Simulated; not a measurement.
Data:

End structure of the (10-10) surface of wurtzite ZnO in its 1x1 cell (cut with top plane O + Zn, bottom plane O + Zn), outermost plane spacing 0.95 Å in the ideal cut:

```
CELL_PARAMETERS angstrom
      3.27949     0.00000     0.00000
      0.00000     5.29379     0.00000
      0.00000     0.00000    25.50000
ATOMIC_POSITIONS crystal
  O  0.50000 0.37737 0.31504
  Zn 0.50000 0.03120 0.32823
  O  0.00000 0.87212 0.35194
  Zn 0.00000 0.49478 0.34676
  O  0.00000 0.37179 0.42495
  Zn 0.00000 0.99603 0.42878
  O  0.50000 0.87018 0.46363
  Zn 0.50000 0.49051 0.46105
  O  0.50000 0.37018 0.53637
  Zn 0.50000 0.99051 0.53895
  O  0.00000 0.87179 0.57505
  Zn 0.00000 0.49603 0.57122
  O  0.00000 0.37212 0.64806
  Zn 0.00000 0.99478 0.65324
  O  0.50000 0.87737 0.68496
  Zn 0.50000 0.53120 0.67177
```

Slab: 16 atoms, O8Zn8, 9.5 Å thick at the start (thin: gaps and levels are the slab's own); k 8x5x1, smearing 0.025 eV, dipole-corrected; all atoms relaxed; symmetry of the start imposed; no spin, no spin-orbit, no U.

Problem. What electron affinity (the ionisation potential less the bulk band gap) does PBE run with an electronic-structure code give?

Solution. 5.39 eV

Problem. Give the surface energy (mean of both faces) at the level PBE.

Solution. 0.84 J/m²

Problem. What ionisation potential (bulk valence edge below the top vacuum level) does PBE give?

Solution. 6.14 eV
